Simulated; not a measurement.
# Zr, response to strain

Consider Zr in the hcp (Mg type) structure (space group P6_3/mmc, No. 194; a = 3.230 Å, c = 5.179 Å; relaxed with 0.1 eV smearing). Axes: x lies along a and z along c of the hexagonal cell.

Strains are applied to the cell and any free atomic positions relax; under biaxial strain the out-of-plane vector relaxes too.

Levels (PAW): PBE (420 eV, no SOC); r2SCAN (500 eV, no spin-orbit coupling).

The base cell above is that of PBE; each level relaxes its own structures.

Notes on the quantities. pressure: mean of the normal stresses, compression positive.

```json
[
 {"case": "biaxial strain −2.52 %, plane normal [001], relaxed out of plane", "pressure, PBE": "2.5 GPa", "pressure, r2SCAN": "2.9 GPa"},
 {"case": "isotropic strain +0.89 %", "pressure, PBE": "-2.4 GPa", "pressure, r2SCAN": "-2.4 GPa"},
 {"case": "isotropic strain +1.25 %", "pressure, PBE": "-3.3 GPa", "pressure, r2SCAN": "-3.3 GPa"},
 {"case": "isotropic strain +4.03 %", "pressure, PBE": "-9.0 GPa", "pressure, r2SCAN": "…"},
 {"case": "uniaxial strain ε_xx = −5.23 %", "pressure, PBE": "5.0 GPa", "pressure, r2SCAN": "…"},
 {"case": "uniaxial strain ε_xx = +5.71 %", "pressure, PBE": "-4.7 GPa", "pressure, r2SCAN": "-4.7 GPa"},
 {"case": "uniaxial strain ε_zz = +1.29 %", "pressure, PBE": "-1.2 GPa", "pressure, r2SCAN": "-1.2 GPa"},
 {"case": "tensor shear ε_xy = −2.07 %", "pressure, PBE": "0.0 GPa", "pressure, r2SCAN": "0.0 GPa"},
 {"case": "strain tensor (xx, yy, zz, yz, xz, xy) = (+1.02, +2.16, +0.33, −0.24, −1.17, −0.29) %", "pressure, PBE": "-3.0 GPa", "pressure, r2SCAN": "…"},
 {"case": "strain tensor (xx, yy, zz, yz, xz, xy) = (−0.71, −0.48, −0.12, −1.32, −0.82, +0.10) %", "pressure, PBE": "1.2 GPa", "pressure, r2SCAN": "…"},
 {"case": "strain tensor (xx, yy, zz, yz, xz, xy) = (+0.88, +1.65, +2.25, −0.61, +0.34, −0.93) %", "pressure, PBE": "-4.1 GPa", "pressure, r2SCAN": "…"},
 {"case": "strain tensor (xx, yy, zz, yz, xz, xy) = (+0.71, −0.99, +0.16, −0.19, +1.07, −0.16) %", "pressure, PBE": "0.1 GPa", "pressure, r2SCAN": "…"}
]
```

### Question
What belongs in the blanks?

### Answer

- isotropic strain +4.03 %, pressure, r2SCAN: -9.2 GPa
- uniaxial strain ε_xx = −5.23 %, pressure, r2SCAN: 5.3 GPa
- strain tensor (xx, yy, zz, yz, xz, xy) = (+1.02, +2.16, +0.33, −0.24, −1.17, −0.29) %, pressure, r2SCAN: -3.1 GPa
- strain tensor (xx, yy, zz, yz, xz, xy) = (−0.71, −0.48, −0.12, −1.32, −0.82, +0.10) %, pressure, r2SCAN: 1.3 GPa
- strain tensor (xx, yy, zz, yz, xz, xy) = (+0.88, +1.65, +2.25, −0.61, +0.34, −0.93) %, pressure, r2SCAN: -4.2 GPa
- strain tensor (xx, yy, zz, yz, xz, xy) = (+0.71, −0.99, +0.16, −0.19, +1.07, −0.16) %, pressure, r2SCAN: 0.1 GPa

The two levels differ by at most about 0.4 GPa. They put the cases in the same order.

Whether these cells are dynamically stable was not tested. All final runs are without spin polarisation.
